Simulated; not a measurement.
Start of a relaxation of alpha cristobalite (1 0 1) on ferroelectric LiNbO3 (0 0 1) (film strained to the substrate, started from cuts of the bulks and a machine-learned relaxation; slabs Li12Nb12O36 and Si10O20, which can lie off the formulas), prepared with a machine-learned potential:

```yaml
crystal:
  lattice:
    - [8.99030, 0.00000, 0.11445]
    - [0.00000, 5.19055, -0.04664]
    - [-1.16399, 1.06173, 25.10268]
  atoms:
    - { symbol: Li, position: [0.53455, 0.39864, 0.08784] }
    - { symbol: Li, position: [0.02534, 0.96091, 0.06765] }
    - { symbol: Li, position: [0.42756, 0.86860, 0.55049] }
    - { symbol: Li, position: [0.92264, 0.32048, 0.57215] }
    - { symbol: Nb, position: [0.65775, 0.89724, 0.05052] }
    - { symbol: Nb, position: [0.22902, 0.48132, 0.04570] }
    - { symbol: Nb, position: [0.37039, 0.92577, 0.14998] }
    - { symbol: Nb, position: [0.87386, 0.41422, 0.14416] }
    - { symbol: O, position: [0.84822, 0.04817, 0.01898] }
    - { symbol: O, position: [0.41755, 0.64571, 0.04197] }
    - { symbol: O, position: [0.65153, 0.67207, 0.98906] }
    - { symbol: O, position: [0.21029, 0.12418, 0.03128] }
    - { symbol: O, position: [0.72237, 0.21384, 0.11506] }
    - { symbol: O, position: [0.22018, 0.72955, 0.11964] }
    - { symbol: O, position: [0.54342, 0.15872, 0.02930] }
    - { symbol: O, position: [0.05026, 0.63887, 0.02849] }
    - { symbol: O, position: [0.83375, 0.73297, 0.10950] }
    - { symbol: O, position: [0.35354, 0.25782, 0.12117] }
    - { symbol: O, position: [0.55054, 0.79995, 0.12207] }
    - { symbol: O, position: [0.04351, 0.28867, 0.11581] }
    - { symbol: Li, position: [0.38247, 0.90646, 0.27023] }
    - { symbol: Li, position: [0.88248, 0.39777, 0.26638] }
    - { symbol: Li, position: [0.71639, 0.91388, 0.17108] }
    - { symbol: Li, position: [0.20250, 0.41527, 0.16908] }
    - { symbol: Nb, position: [0.54868, 0.41084, 0.24439] }
    - { symbol: Nb, position: [0.04621, 0.90211, 0.24351] }
    - { symbol: Nb, position: [0.72394, 0.89629, 0.34357] }
    - { symbol: Nb, position: [0.21618, 0.38803, 0.34166] }
    - { symbol: O, position: [0.21787, 0.03961, 0.21406] }
    - { symbol: O, position: [0.71877, 0.53968, 0.21346] }
    - { symbol: O, position: [0.52184, 0.08842, 0.21562] }
    - { symbol: O, position: [0.02065, 0.58563, 0.21228] }
    - { symbol: O, position: [0.56714, 0.70598, 0.31440] }
    - { symbol: O, position: [0.06283, 0.20389, 0.31004] }
    - { symbol: O, position: [0.39423, 0.61403, 0.21543] }
    - { symbol: O, position: [0.89235, 0.10115, 0.21297] }
    - { symbol: O, position: [0.69877, 0.22204, 0.31172] }
    - { symbol: O, position: [0.19455, 0.72063, 0.31233] }
    - { symbol: O, position: [0.88955, 0.76405, 0.31254] }
    - { symbol: O, position: [0.38936, 0.26828, 0.31217] }
    - { symbol: Li, position: [0.74189, 0.87144, 0.47081] }
    - { symbol: Li, position: [0.22465, 0.38579, 0.47821] }
    - { symbol: Li, position: [0.55430, 0.38812, 0.35770] }
    - { symbol: Li, position: [0.05449, 0.88298, 0.36538] }
    - { symbol: Nb, position: [0.38274, 0.89275, 0.44044] }
    - { symbol: Nb, position: [0.90871, 0.36090, 0.44239] }
    - { symbol: Nb, position: [0.57181, 0.37823, 0.47072] }
    - { symbol: Nb, position: [0.06047, 0.85051, 0.54045] }
    - { symbol: O, position: [0.55724, 0.06342, 0.41198] }
    - { symbol: O, position: [0.07100, 0.51120, 0.40920] }
    - { symbol: O, position: [0.86814, 0.04842, 0.40888] }
    - { symbol: O, position: [0.38963, 0.54638, 0.41454] }
    - { symbol: O, position: [0.40876, 0.17430, 0.49919] }
    - { symbol: O, position: [0.91403, 0.67832, 0.50116] }
    - { symbol: O, position: [0.72425, 0.54949, 0.41537] }
    - { symbol: O, position: [0.22688, 0.06388, 0.40570] }
    - { symbol: O, position: [0.55101, 0.70339, 0.50055] }
    - { symbol: O, position: [0.04063, 0.19140, 0.50467] }
    - { symbol: O, position: [0.24081, 0.74137, 0.51148] }
    - { symbol: O, position: [0.74309, 0.22890, 0.50384] }
    - { symbol: Si, position: [0.05522, 0.80851, 0.65207] }
    - { symbol: Si, position: [0.54090, 0.22174, 0.64320] }
    - { symbol: Si, position: [0.49178, 0.24350, 0.76869] }
    - { symbol: Si, position: [0.40443, 0.71242, 0.66203] }
    - { symbol: O, position: [0.22783, 0.74874, 0.67060] }
    - { symbol: O, position: [0.00525, 0.60555, 0.60505] }
    - { symbol: O, position: [0.53715, 0.18145, 0.70751] }
    - { symbol: O, position: [0.04831, 0.05937, 0.60889] }
    - { symbol: O, position: [0.45464, 0.95812, 0.62110] }
    - { symbol: O, position: [0.95960, 0.82115, 0.70566] }
    - { symbol: O, position: [0.42405, 0.45861, 0.62443] }
    - { symbol: O, position: [0.31163, 0.22621, 0.76925] }
    - { symbol: Si, position: [0.64170, 0.73724, 0.81689] }
    - { symbol: Si, position: [0.16599, 0.26023, 0.80631] }
    - { symbol: Si, position: [0.20712, 0.26331, 0.93121] }
    - { symbol: Si, position: [0.97592, 0.76758, 0.77173] }
    - { symbol: O, position: [0.81146, 0.73558, 0.79552] }
    - { symbol: O, position: [0.54694, 0.53486, 0.77997] }
    - { symbol: O, position: [0.22669, 0.30357, 0.86615] }
    - { symbol: O, position: [0.57395, 0.02705, 0.80650] }
    - { symbol: O, position: [0.06241, 0.00598, 0.79875] }
    - { symbol: O, position: [0.61665, 0.65572, 0.87814] }
    - { symbol: O, position: [0.07119, 0.50493, 0.78117] }
    - { symbol: O, position: [0.03548, 0.18533, 0.93692] }
    - { symbol: Si, position: [0.87646, 0.08005, 0.95519] }
    - { symbol: Si, position: [0.72124, 0.60196, 0.93265] }
    - { symbol: O, position: [0.24758, 0.52519, 0.96196] }
    - { symbol: O, position: [0.32600, 0.04273, 0.95567] }
    - { symbol: O, position: [0.85912, 0.80566, 0.92469] }
    - { symbol: O, position: [0.75897, 0.29735, 0.92986] }
```

These are PBE (plane waves to 420 eV, PAW) values and carry that method's errors. No spin–orbit coupling; the runs are not spin-polarised. Its k-point mesh 3×5×1, Fermi–Dirac width 0.05 eV.

Held fixed: cell quantities a, b, gamma; free forces relaxed under 0.04 eV/Å.

Problem. What does it relax into, and how much energy is released?

Solution. The energy falls by 6.228 eV, and the end has space group P1.

```yaml
crystal:
  lattice:
    - [8.99067, -0.00006, 0.08043]
    - [-0.00082, 5.19068, 0.02893]
    - [-1.26673, 1.43285, 25.70682]
  atoms:
    - { symbol: Li, position: [0.50920, 0.45874, 0.12071] }
    - { symbol: Li, position: [0.08079, 0.84084, 0.04867] }
    - { symbol: Li, position: [0.54095, 0.00563, 0.54380] }
    - { symbol: Li, position: [0.94016, 0.35099, 0.60856] }
    - { symbol: Nb, position: [0.67676, 0.81961, 0.03360] }
    - { symbol: Nb, position: [0.35230, 0.35979, 0.02760] }
    - { symbol: Nb, position: [0.30431, 0.95376, 0.15760] }
    - { symbol: Nb, position: [0.83426, 0.45802, 0.15377] }
    - { symbol: O, position: [0.88858, 0.94294, 0.00657] }
    - { symbol: O, position: [0.50610, 0.59298, 0.04740] }
    - { symbol: O, position: [0.65759, 0.67922, 0.96306] }
    - { symbol: O, position: [0.26315, 0.99259, 0.01471] }
    - { symbol: O, position: [0.67481, 0.25987, 0.14200] }
    - { symbol: O, position: [0.15749, 0.78888, 0.12448] }
    - { symbol: O, position: [0.57551, 0.10984, 0.03102] }
    - { symbol: O, position: [0.17503, 0.50405, 0.03367] }
    - { symbol: O, position: [0.77632, 0.73213, 0.10058] }
    - { symbol: O, position: [0.33405, 0.24256, 0.10730] }
    - { symbol: O, position: [0.46979, 0.78035, 0.14522] }
    - { symbol: O, position: [0.97904, 0.29288, 0.12595] }
    - { symbol: Li, position: [0.32654, 0.97582, 0.27323] }
    - { symbol: Li, position: [0.81882, 0.46357, 0.27073] }
    - { symbol: Li, position: [0.62707, 0.96364, 0.18324] }
    - { symbol: Li, position: [0.15357, 0.44480, 0.10698] }
    - { symbol: Nb, position: [0.48746, 0.46996, 0.25227] }
    - { symbol: Nb, position: [0.99360, 0.95231, 0.24986] }
    - { symbol: Nb, position: [0.67701, 0.94851, 0.34872] }
    - { symbol: Nb, position: [0.16508, 0.42434, 0.34637] }
    - { symbol: O, position: [0.16049, 0.08017, 0.22003] }
    - { symbol: O, position: [0.65420, 0.61929, 0.22679] }
    - { symbol: O, position: [0.45785, 0.16884, 0.21983] }
    - { symbol: O, position: [0.94637, 0.66068, 0.21643] }
    - { symbol: O, position: [0.52188, 0.75571, 0.32549] }
    - { symbol: O, position: [0.01747, 0.24278, 0.31692] }
    - { symbol: O, position: [0.33198, 0.67953, 0.23184] }
    - { symbol: O, position: [0.84737, 0.17684, 0.22675] }
    - { symbol: O, position: [0.64606, 0.26816, 0.31689] }
    - { symbol: O, position: [0.13840, 0.75658, 0.31895] }
    - { symbol: O, position: [0.83835, 0.81253, 0.31947] }
    - { symbol: O, position: [0.33806, 0.31227, 0.31895] }
    - { symbol: Li, position: [0.71863, 0.87670, 0.47097] }
    - { symbol: Li, position: [0.19316, 0.39933, 0.47708] }
    - { symbol: Li, position: [0.50191, 0.42532, 0.36117] }
    - { symbol: Li, position: [0.00779, 0.91968, 0.36794] }
    - { symbol: Nb, position: [0.34697, 0.92302, 0.44470] }
    - { symbol: Nb, position: [0.87673, 0.36277, 0.45050] }
    - { symbol: Nb, position: [0.53708, 0.41144, 0.47149] }
    - { symbol: Nb, position: [0.04281, 0.85150, 0.53999] }
    - { symbol: O, position: [0.51958, 0.09426, 0.41586] }
    - { symbol: O, position: [0.03018, 0.51965, 0.41547] }
    - { symbol: O, position: [0.83397, 0.07385, 0.41430] }
    - { symbol: O, position: [0.36692, 0.58230, 0.41963] }
    - { symbol: O, position: [0.37931, 0.19487, 0.49930] }
    - { symbol: O, position: [0.88541, 0.67991, 0.51213] }
    - { symbol: O, position: [0.69896, 0.56664, 0.42444] }
    - { symbol: O, position: [0.19685, 0.09420, 0.40873] }
    - { symbol: O, position: [0.52580, 0.71836, 0.50410] }
    - { symbol: O, position: [0.01328, 0.19424, 0.50777] }
    - { symbol: O, position: [0.20534, 0.76054, 0.50276] }
    - { symbol: O, position: [0.69517, 0.21711, 0.50467] }
    - { symbol: Si, position: [0.10980, 0.80408, 0.64894] }
    - { symbol: Si, position: [0.62143, 0.37053, 0.63908] }
    - { symbol: Si, position: [0.54566, 0.16843, 0.76105] }
    - { symbol: Si, position: [0.45569, 0.93377, 0.65270] }
    - { symbol: O, position: [0.28002, 0.91136, 0.66150] }
    - { symbol: O, position: [0.10182, 0.59362, 0.60334] }
    - { symbol: O, position: [0.54484, 0.12262, 0.69573] }
    - { symbol: O, position: [0.01705, 0.02665, 0.61247] }
    - { symbol: O, position: [0.50543, 0.14840, 0.60615] }
    - { symbol: O, position: [0.04241, 0.69057, 0.70310] }
    - { symbol: O, position: [0.52235, 0.64543, 0.64583] }
    - { symbol: O, position: [0.37379, 0.13146, 0.77322] }
    - { symbol: Si, position: [0.70628, 0.65114, 0.80154] }
    - { symbol: Si, position: [0.22457, 0.15919, 0.80757] }
    - { symbol: Si, position: [0.24914, 0.13195, 0.92958] }
    - { symbol: Si, position: [0.04654, 0.67607, 0.76831] }
    - { symbol: O, position: [0.87810, 0.61648, 0.78525] }
    - { symbol: O, position: [0.60689, 0.46035, 0.76381] }
    - { symbol: O, position: [0.27670, 0.09693, 0.86687] }
    - { symbol: O, position: [0.65834, 0.95117, 0.78550] }
    - { symbol: O, position: [0.10224, 0.95599, 0.78544] }
    - { symbol: O, position: [0.66585, 0.58168, 0.86009] }
    - { symbol: O, position: [0.15812, 0.44902, 0.79194] }
    - { symbol: O, position: [0.07102, 0.17053, 0.93221] }
    - { symbol: Si, position: [0.91213, 0.03828, 0.94627] }
    - { symbol: Si, position: [0.75556, 0.57498, 0.91841] }
    - { symbol: O, position: [0.35208, 0.36042, 0.95038] }
    - { symbol: O, position: [0.30079, 0.86862, 0.96687] }
    - { symbol: O, position: [0.89260, 0.78471, 0.90969] }
    - { symbol: O, position: [0.79629, 0.27049, 0.92631] }
```
